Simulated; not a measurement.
Start of a relaxation of epsilon TaN (0 0 1) on wurtzite AlN (0 0 1) (film strained to the substrate, faces as cut), prepared with a machine-learned potential:

```yaml
crystal:
  lattice:
    - [5.42176, 0.00000, 0.13224]
    - [2.71088, 4.69538, 0.00035]
    - [0.41562, -2.32814, 25.68370]
  atoms:
    - { symbol: Al, position: [0.75943, 0.27088, 0.06265] }
    - { symbol: Al, position: [0.40612, 0.91660, 0.06288] }
    - { symbol: Al, position: [0.05517, 0.62181, 0.06241] }
    - { symbol: Al, position: [0.02086, 0.33283, 0.16069] }
    - { symbol: Al, position: [0.68429, 0.00116, 0.16052] }
    - { symbol: Al, position: [0.35249, 0.66409, 0.16069] }
    - { symbol: N, position: [0.70153, 0.31891, 0.13686] }
    - { symbol: N, position: [0.36404, 0.98184, 0.13700] }
    - { symbol: N, position: [0.02784, 0.65536, 0.13683] }
    - { symbol: N, position: [0.10999, 0.25435, 0.03801] }
    - { symbol: N, position: [0.72955, 0.94457, 0.03859] }
    - { symbol: N, position: [0.41937, 0.56481, 0.03803] }
    - { symbol: Al, position: [0.63397, 0.39177, 0.25831] }
    - { symbol: Al, position: [0.30051, 0.05833, 0.25822] }
    - { symbol: Al, position: [0.96696, 0.72530, 0.25822] }
    - { symbol: Al, position: [0.91604, 0.45001, 0.35553] }
    - { symbol: Al, position: [0.58268, 0.11642, 0.35545] }
    - { symbol: Al, position: [0.24913, 0.78334, 0.35548] }
    - { symbol: N, position: [0.59411, 0.43655, 0.33255] }
    - { symbol: N, position: [0.26064, 0.10326, 0.33245] }
    - { symbol: N, position: [0.92730, 0.76983, 0.33245] }
    - { symbol: N, position: [0.97889, 0.37831, 0.23475] }
    - { symbol: N, position: [0.64511, 0.04527, 0.23466] }
    - { symbol: N, position: [0.31215, 0.71099, 0.23475] }
    - { symbol: Al, position: [0.53198, 0.50766, 0.45257] }
    - { symbol: Al, position: [0.19873, 0.17439, 0.45258] }
    - { symbol: Al, position: [0.86522, 0.84128, 0.45271] }
    - { symbol: Al, position: [0.81371, 0.56433, 0.55018] }
    - { symbol: Al, position: [0.47995, 0.23170, 0.55020] }
    - { symbol: Al, position: [0.14758, 0.89809, 0.55028] }
    - { symbol: N, position: [0.49190, 0.55129, 0.52705] }
    - { symbol: N, position: [0.15867, 0.21802, 0.52705] }
    - { symbol: N, position: [0.82527, 0.88499, 0.52723] }
    - { symbol: N, position: [0.87648, 0.49478, 0.43011] }
    - { symbol: N, position: [0.54318, 0.16118, 0.43003] }
    - { symbol: N, position: [0.20956, 0.82807, 0.43006] }
    - { symbol: Ta, position: [0.73458, 0.97144, 0.66699] }
    - { symbol: N, position: [0.43205, 0.27643, 0.62388] }
    - { symbol: N, position: [0.10262, 0.94240, 0.62385] }
    - { symbol: N, position: [0.76705, 0.60742, 0.62368] }
    - { symbol: Ta, position: [0.64270, 0.05560, 0.77459] }
    - { symbol: Ta, position: [0.06421, 0.30755, 0.66935] }
    - { symbol: Ta, position: [0.39842, 0.63936, 0.66924] }
    - { symbol: N, position: [0.34447, 0.35620, 0.72481] }
    - { symbol: N, position: [0.01702, 0.01603, 0.72403] }
    - { symbol: N, position: [0.68332, 0.67842, 0.72429] }
    - { symbol: Ta, position: [0.53116, 0.13713, 0.87628] }
    - { symbol: Ta, position: [0.96860, 0.39182, 0.77957] }
    - { symbol: Ta, position: [0.30109, 0.72699, 0.77937] }
    - { symbol: N, position: [0.24089, 0.45451, 0.83088] }
    - { symbol: N, position: [0.92747, 0.09650, 0.83095] }
    - { symbol: N, position: [0.59793, 0.74694, 0.83029] }
    - { symbol: Ta, position: [0.45082, 0.21619, 0.98323] }
    - { symbol: Ta, position: [0.85544, 0.47815, 0.89156] }
    - { symbol: Ta, position: [0.18916, 0.81731, 0.89159] }
    - { symbol: N, position: [0.17399, 0.48852, 0.93260] }
    - { symbol: N, position: [0.79589, 0.17845, 0.93329] }
    - { symbol: N, position: [0.48479, 0.87074, 0.93314] }
```

Calculation: PBE (plane waves to 420 eV, PAW). Scalar-relativistic, without spin–orbit coupling; the runs are not spin-polarised. Its k-point mesh 6×6×1, Fermi–Dirac width 0.05 eV.

Held fixed: cell quantities a, b, gamma; free forces relaxed under 0.04 eV/Å.

Q: What does it relax into, and how much energy is released?

A: The energy falls by 1.010 eV, and the end has space group P1.

```yaml
crystal:
  lattice:
    - [5.41947, 0.00133, 0.20579]
    - [2.71094, 4.69534, -0.00168]
    - [0.75548, -2.53549, 26.00452]
  atoms:
    - { symbol: Al, position: [0.78932, 0.25606, 0.06446] }
    - { symbol: Al, position: [0.43556, 0.90232, 0.06448] }
    - { symbol: Al, position: [0.08172, 0.60991, 0.06445] }
    - { symbol: Al, position: [0.04084, 0.32044, 0.16115] }
    - { symbol: Al, position: [0.70325, 0.98923, 0.16113] }
    - { symbol: Al, position: [0.37205, 0.65161, 0.16114] }
    - { symbol: N, position: [0.72471, 0.30523, 0.13815] }
    - { symbol: N, position: [0.38705, 0.96762, 0.13816] }
    - { symbol: N, position: [0.04953, 0.64276, 0.13814] }
    - { symbol: N, position: [0.13972, 0.24008, 0.04053] }
    - { symbol: N, position: [0.76264, 0.92872, 0.04060] }
    - { symbol: N, position: [0.45125, 0.55166, 0.04056] }
    - { symbol: Al, position: [0.64196, 0.38503, 0.25812] }
    - { symbol: Al, position: [0.30831, 0.05137, 0.25812] }
    - { symbol: Al, position: [0.97462, 0.71871, 0.25812] }
    - { symbol: Al, position: [0.91128, 0.44960, 0.35509] }
    - { symbol: Al, position: [0.57782, 0.11632, 0.35509] }
    - { symbol: Al, position: [0.24454, 0.78288, 0.35509] }
    - { symbol: N, position: [0.59325, 0.43420, 0.33184] }
    - { symbol: N, position: [0.25977, 0.10071, 0.33184] }
    - { symbol: N, position: [0.92627, 0.76770, 0.33184] }
    - { symbol: N, position: [0.99100, 0.36956, 0.23488] }
    - { symbol: N, position: [0.65602, 0.03704, 0.23487] }
    - { symbol: N, position: [0.32351, 0.70204, 0.23488] }
    - { symbol: Al, position: [0.51410, 0.51423, 0.45207] }
    - { symbol: Al, position: [0.18076, 0.18086, 0.45207] }
    - { symbol: Al, position: [0.84740, 0.84756, 0.45208] }
    - { symbol: Al, position: [0.78345, 0.57869, 0.54902] }
    - { symbol: Al, position: [0.44997, 0.24564, 0.54902] }
    - { symbol: Al, position: [0.11672, 0.91217, 0.54902] }
    - { symbol: N, position: [0.46530, 0.56350, 0.52582] }
    - { symbol: N, position: [0.13200, 0.23007, 0.52582] }
    - { symbol: N, position: [0.79857, 0.89681, 0.52584] }
    - { symbol: N, position: [0.86269, 0.49871, 0.42881] }
    - { symbol: N, position: [0.52930, 0.16541, 0.42881] }
    - { symbol: N, position: [0.19597, 0.83202, 0.42881] }
    - { symbol: Ta, position: [0.69748, 0.99041, 0.66585] }
    - { symbol: N, position: [0.39783, 0.29539, 0.62268] }
    - { symbol: N, position: [0.06446, 0.96140, 0.62268] }
    - { symbol: N, position: [0.73182, 0.62743, 0.62268] }
    - { symbol: Ta, position: [0.62530, 0.06349, 0.77563] }
    - { symbol: Ta, position: [0.03167, 0.32349, 0.66645] }
    - { symbol: Ta, position: [0.36437, 0.65804, 0.66645] }
    - { symbol: N, position: [0.32268, 0.36517, 0.72431] }
    - { symbol: N, position: [0.99485, 0.02935, 0.72431] }
    - { symbol: N, position: [0.65849, 0.69361, 0.72432] }
    - { symbol: Ta, position: [0.55592, 0.13456, 0.88241] }
    - { symbol: Ta, position: [0.95742, 0.39813, 0.77789] }
    - { symbol: Ta, position: [0.29074, 0.73165, 0.77789] }
    - { symbol: N, position: [0.25094, 0.43911, 0.83069] }
    - { symbol: N, position: [0.93058, 0.10012, 0.83072] }
    - { symbol: N, position: [0.58994, 0.76007, 0.83070] }
    - { symbol: Ta, position: [0.48655, 0.20408, 0.98570] }
    - { symbol: Ta, position: [0.88597, 0.47065, 0.89102] }
    - { symbol: Ta, position: [0.21972, 0.80670, 0.89103] }
    - { symbol: N, position: [0.21426, 0.47681, 0.93417] }
    - { symbol: N, position: [0.82841, 0.16860, 0.93394] }
    - { symbol: N, position: [0.52243, 0.86172, 0.93403] }
```
